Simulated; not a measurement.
Response to strain in CaSe

The reference is CaSe in the rock salt structure (space group Fm-3m, No. 225).

```
CaSe
1.0
    0.00000     2.93425     2.93425
    2.93425     0.00000     2.93425
    2.93425     2.93425     0.00000
Ca Se
1 1
Direct
  0.00000   0.00000   0.00000
  0.50000   0.50000   0.50000
```

Cartesian axes are those of the cell as printed.

Strains are applied to the cell and any free atomic positions relax; under biaxial strain the out-of-plane vector relaxes too.

All numbers come from PBEsol (PAW, scalar-relativistic without spin-orbit coupling).

```csv
"biaxial strain, plane normal [111], relaxed out of plane (%)",out-of-plane strain (%)
0,0.00
0.42,-0.33
0.83,-0.64
1.25,-0.96
1.67,?
2.08,-1.61
2.5,-1.93
```

Task: Fit ε⊥ = −νε + γε² (strains in %) to the rows shown and predict the withheld row.

Result: Least squares on the printed values gives ν = 0.77 (the biaxial Poisson response) and γ = -0.001 (largest residual 0.01 %); this predicts -1.29 %, and the run gives -1.29 %, in agreement.

No phonon test of stability was made.
